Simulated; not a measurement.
A user runs the unnamed code on Na₂LiInCl₆ (Fm-3m, 10 atoms in the cell) and asks whether the run is sound. The aim is a self-consistent single point with DFT, r2SCAN, plane waves, default PAW files made with PBE.

This input was run:

Unnamed-code input:
```yaml
crystal:
  lattice:
    - [0.000000, 4.957741, 4.957741]
    - [4.957741, 0.000000, 4.957741]
    - [4.957741, 4.957741, 0.000000]
  atoms:
    - { symbol: Na, position: [0.750000, 0.750000, 0.750000] }
    - { symbol: Na, position: [0.250000, 0.250000, 0.250000] }
    - { symbol: Li, position: [0.500000, 0.500000, 0.500000] }
    - { symbol: In, position: [0.000000, 0.000000, 0.000000] }
    - { symbol: Cl, position: [0.750010, 0.249990, 0.249990] }
    - { symbol: Cl, position: [0.249990, 0.750010, 0.750010] }
    - { symbol: Cl, position: [0.249990, 0.750010, 0.249990] }
    - { symbol: Cl, position: [0.750010, 0.249990, 0.750010] }
    - { symbol: Cl, position: [0.249990, 0.249990, 0.750010] }
    - { symbol: Cl, position: [0.750010, 0.750010, 0.249990] }
basis:
  ecutwfc: 500.0
  ecutrho_ratio: 1
kpoints:
  mp_grid: { grid: [5, 5, 5] }
hamiltonian:
  xc: r2scan
  pseudopotentials: { kind: paw }
scf:
  occupations: { method: gaussian, width: 0.05 }
output:
  forces: true
  eigenvalues: true
  stress: true
```

Output (repeated stretches shortened):

```
WARN basis.ecutrho_ratio = 1 (ecutrho = 500 eV) is below the records' recommended cutoff
settings of this run that can trade accuracy for cost: basis.ecutrho_ratio < 4. Do not mix this run's numbers with those of runs without the same settings …
   [... lines left out ...]
Basis set: ecut = 500 eV, 6183 PW (Γ), exchange–correlation on 160×160×160 points (64 copies of the dense FFT grid, shifted against one another)
Bands: 48, of which v1, the nominal top of the filled ones, is band 38 counted from 1 (37 counted from 0)
Symmetry: 48 space group operations
Space group: Fm-3m (ITA 225), of the structure as read, at distance tolerance 6.2e-5 Å
k-points: 10 of 125
PAW frozen core: Na, regenerated for the run's functional
PAW frozen core: In, regenerated for the run's functional
PAW frozen core: Cl, regenerated for the run's functional
Initial density: superposition of atomic densities (neutral atoms: chi_scale 0, normalization atom), corrected by the library's trained network
Initial wavefunctions: pseudopotential atomic-orbital guess
Eigensolver: davidson
Functional: x = r2scan, c = r2scan; τ floored in thin density (d = 2e-4 eV/Å³)
SCF iter   1: F=—  HF=-15313.373480 eV  |F-HF|=—  |Δ(HF+E_count)|=         —  Δρ=6.45e-3  dr2=4.97e-2  dr2_τ=9.96e-2  ethr=1.77e-3  ⟨swp⟩=8.1  Hψ=2055  notcnv=0  defer=20
all-band conjugate gradients solve this SCF's bands
preconditioner: auto → Resta (q_TF=auto, 2.247 Å⁻¹)
   [... lines left out ...]
SCF iter   4: F=—  HF=-15313.430384 eV  |F-HF|=—  |Δ(HF+E_count)|=   6.50e-4  Δρ=1.15e-4  dr2=3.67e-5  dr2_τ=7.06e-6  ethr=1.02e-6  ⟨swp⟩=2.0  Hψ=813  notcnv=0  defer=47
SCF iter   5: F=—  HF=-15313.430402 eV  |F-HF|=—  |Δ(HF+E_count)|=   1.70e-5  Δρ=3.11e-5  dr2=2.07e-6  dr2_τ=5.06e-8  ethr=4.83e-8  ⟨swp⟩=2.0  Hψ=783  notcnv=0  defer=47
SCF iter   6: F=-15313.430406 eV  HF=-15313.430406 eV  |F-HF|=9.22e-8  |Δ(HF+E_count)|=   4.22e-6  Δρ=7.46e-6  dr2=9.77e-8  dr2_τ=1.14e-8  ethr=1.32e-10  ⟨swp⟩=11.8  Hψ=2722  notcnv=0
SCF 1 converged in 6 iterations: F = -15313.430406 eV  dr2 = 9.77e-8
Free energy (F): -15313.430406 eV
Internal energy: -15313.430406 eV  (E = F + TS)
E sigma→0 (E₀):  -15313.430406 eV
Fermi energy:    3.387941 eV
--- Forces (eV/Å), atoms counted from 1 ---
  atom   1  Na     0.00000000     0.00000000    -0.00000000
  atom   2  Na     0.00000000    -0.00000000     0.00000000
  atom   3  Li     0.00000000     0.00000000     0.00000000
  atom   4  In    -0.00000000     0.00000000    -0.00000000
  atom   5  Cl     0.21836288     0.00000000     0.00000000
  atom   6  Cl    -0.21836288    -0.00000000     0.00000000
  atom   7  Cl    -0.00000000     0.21836288     0.00000000
  atom   8  Cl     0.00000000    -0.21836288     0.00000000
   [... lines left out ...]
  P = ⅓ Tr σ = 3.4710 GPa (34.710 kbar)
  The stress holds the Pulay correction, which leaves out the density cutoff's part. Without it, at fixed plane waves, as pw.x and ABINIT print it …
settings of this run that can trade accuracy for cost: basis.ecutrho_ratio < 4. Do not mix this run's numbers with those of runs without the same settings …
```

### Question
Can these results be used? Check the input.

### Answer
The run is not sound. The fault is a density cutoff or grid that is too coarse. The density and potential grid has to resolve products of orbitals and any augmentation charge. To fix it, restore the density cutoff. The run converged in 6 iterations without an error; against the sound input the free energy falls by 126 meV/atom, the pressure goes from 0.85 to 3.47 GPa, the largest force goes from 0.151 to 0.218 eV/Å and the gap on the mesh goes from 3.811 to 3.785 eV. The full log also holds (shortened here): “WARN basis.ecutrho_ratio = 1 (ecutrho = 500 eV) is below the records' recommended cutoff”. At a fixed set of plane waves, without the program's Pulay estimate, the pressure is 3.38 GPa against 0.83 GPa.

An input that runs soundly differs in these lines (not the only fix; some lines may just follow from the change or write a value another way):
```diff
-  ecutrho_ratio: 1
```

With that input, the run converged in 6 iterations: free energy E − TS (on the zero of these files) -15312.1665 eV; top of the valence band (on the code's own zero) 1.48 eV; gap on the k-point mesh 3.81 eV; pressure 0.85 GPa; largest force (vector length) 0.151 eV/Å (DFT, r2SCAN, plane waves, default PAW files made with PBE).

On the sound input: the starting cell comes from a database of computed structures (which also holds hypothetical and non-ambient phases and stackings), without a prior relaxation at this level. Its lattice was rescaled by a random factor within 2.5 % of one. The unnamed code's pressure includes its estimate of the finite-basis (Pulay) stress.
